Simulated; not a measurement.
The parent structure is Y in the hcp (Mg type) structure (space group P6_3/mmc, No. 194; a = 3.6523 Å, c = 5.7029 Å; relaxed with 0.1 eV smearing). Axes: x lies along a and z along c of the hexagonal cell.

Level of theory: PBE (plane waves to 420 eV, PAW, no spin-orbit coupling).

The change: uniaxial strain ε_xx = +2.00 %, all other strain components held at zero; the atoms relax in the strained cell.

**Question.** What happens to the stress?

**Answer.** The stress (xx, yy, zz, yz, xz, xy; compression positive) amounts to (-1.4, -0.5, -0.4, 0.0, 0.0, 0.0) GPa.

**Question.** What happens to the largest internal atomic displacement?

**Answer.** The largest internal atomic displacement comes out as 0.014 Å.

**Question.** How does this affect the energy relative to the base?

**Answer.** The energy increases by 3.0 meV/atom.

No phonon test of stability was made. All final runs are without spin polarisation.

The program is a quantum-chemistry and plane-wave code.
